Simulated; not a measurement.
Start of a relaxation of fcc Ir (0 0 1) on zinc-blende ZnS (0 0 1) (film strained to the substrate, started from cuts of the bulks and a machine-learned relaxation; slabs S6Zn5 and Ir12, which can lie off the formulas), prepared with a machine-learned potential:

```yaml
crystal:
  lattice:
    - [3.84919, 0.00000, -0.00075]
    - [0.00000, 3.84919, 0.00656]
    - [-0.64704, 1.01011, 27.43885]
  atoms:
    - { symbol: S, position: [0.02289, 0.46928, 0.13763] }
    - { symbol: S, position: [0.50693, 0.99721, 0.04095] }
    - { symbol: S, position: [0.05638, 0.41369, 0.33752] }
    - { symbol: S, position: [0.53955, 0.94121, 0.23710] }
    - { symbol: S, position: [0.09267, 0.34571, 0.53743] }
    - { symbol: S, position: [0.57349, 0.88737, 0.43779] }
    - { symbol: Zn, position: [0.03103, 0.95519, 0.18644] }
    - { symbol: Zn, position: [0.51410, 0.48543, 0.08616] }
    - { symbol: Zn, position: [0.06512, 0.90005, 0.38788] }
    - { symbol: Zn, position: [0.54782, 0.42742, 0.28708] }
    - { symbol: Zn, position: [0.58442, 0.37520, 0.48942] }
    - { symbol: Ir, position: [0.94255, 0.50257, 0.67596] }
    - { symbol: Ir, position: [0.44280, 0.01230, 0.67399] }
    - { symbol: Ir, position: [0.43096, 0.52866, 0.60454] }
    - { symbol: Ir, position: [0.93638, 0.00913, 0.60453] }
    - { symbol: Ir, position: [0.96902, 0.46203, 0.81799] }
    - { symbol: Ir, position: [0.46917, 0.96398, 0.81798] }
    - { symbol: Ir, position: [0.45841, 0.48079, 0.74707] }
    - { symbol: Ir, position: [0.95832, 0.97788, 0.74691] }
    - { symbol: Ir, position: [0.99325, 0.41840, 0.95851] }
    - { symbol: Ir, position: [0.49335, 0.92783, 0.95979] }
    - { symbol: Ir, position: [0.48185, 0.44216, 0.89012] }
    - { symbol: Ir, position: [0.98166, 0.93834, 0.88987] }
```

These are PBE (plane waves to 420 eV, PAW) values and carry that method's errors. No spin–orbit coupling; the runs are not spin-polarised. Its k-point mesh 8×8×1, Fermi–Dirac width 0.05 eV.

Held fixed: cell quantities a, b, gamma; free forces relaxed under 0.04 eV/Å.

Task: What does it relax into, and how much energy is released?

Result: The energy falls by 0.259 eV, and the end has space group P1.

```yaml
crystal:
  lattice:
    - [3.84912, 0.00003, -0.02430]
    - [-0.00002, 3.84920, 0.00192]
    - [-0.81484, 0.97698, 27.43351]
  atoms:
    - { symbol: S, position: [0.03196, 0.42437, 0.13932] }
    - { symbol: S, position: [0.50542, 0.95077, 0.04132] }
    - { symbol: S, position: [0.08280, 0.37345, 0.33785] }
    - { symbol: S, position: [0.55739, 0.89887, 0.23866] }
    - { symbol: S, position: [0.13381, 0.32005, 0.53652] }
    - { symbol: S, position: [0.60812, 0.84879, 0.43713] }
    - { symbol: Zn, position: [0.04453, 0.91181, 0.18848] }
    - { symbol: Zn, position: [0.51892, 0.43939, 0.08849] }
    - { symbol: Zn, position: [0.09527, 0.86084, 0.38689] }
    - { symbol: Zn, position: [0.56985, 0.38638, 0.28768] }
    - { symbol: Zn, position: [0.62218, 0.33679, 0.48644] }
    - { symbol: Ir, position: [0.91477, 0.53590, 0.67554] }
    - { symbol: Ir, position: [0.41828, 0.03694, 0.67537] }
    - { symbol: Ir, position: [0.40211, 0.56153, 0.60654] }
    - { symbol: Ir, position: [0.89471, 0.04712, 0.60650] }
    - { symbol: Ir, position: [0.95311, 0.49990, 0.81787] }
    - { symbol: Ir, position: [0.45260, 0.00003, 0.81744] }
    - { symbol: Ir, position: [0.43596, 0.52018, 0.74633] }
    - { symbol: Ir, position: [0.93287, 0.01705, 0.74622] }
    - { symbol: Ir, position: [0.98724, 0.46524, 0.95529] }
    - { symbol: Ir, position: [0.48875, 0.96275, 0.95869] }
    - { symbol: Ir, position: [0.47027, 0.48174, 0.88860] }
    - { symbol: Ir, position: [0.97120, 0.98198, 0.88949] }
```
